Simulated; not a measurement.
Sc on the 1x1 (100) surface of rock-salt ZrN (cut with top plane N + Zr), one in a 2x2 cell, energies for each (42.2 Å²). Energies are against an atom of hcp Sc, without zero-point or thermal terms; each row is named by its start.

Method: PBE (plane waves to 420 eV, PAW).

Model: 33-atom slab, 7.0 Å thick at the start under the adsorbate (thin: gaps and levels are the slab's own), 5x5x1 mesh, Fermi-Dirac 0.1 eV, dipole correction, 16 atoms held, the rest relaxed; each run with such symmetry as its start has; no spin, no spin-orbit, no U, no dispersion correction.

A negative adsorption energy means that the adsorbate is more stable on the surface than in its reference. Starts that drift may end in the same place. Heights count from the host atoms within 0.3 Å of the top one.

```csv
starting site,E_ads (eV),height (Å),nearest host atom (Å),bonded to,Δ work function (eV),lateral drift (Å)
top N,1.31,2.13,N 2.06,N + 4 Zr,0.36,0.0
top Zr,3.24,2.98,Zr 2.98,Zr,…,0.0
hollow N-N-Zr-Zr,…,1.97,N 2.39,2 N + 2 Zr,…,0.0
bridge N-Zr (span 2.3 Å),1.31,2.13,N 2.06,N + 4 Zr,0.36,1.1
```

**Question.** What belongs in the gaps?

**Answer.** 
- top Zr, Δ work function (eV): 0.71
- hollow N-N-Zr-Zr, E_ads (eV): 2.12
- hollow N-N-Zr-Zr, Δ work function (eV): 0.76
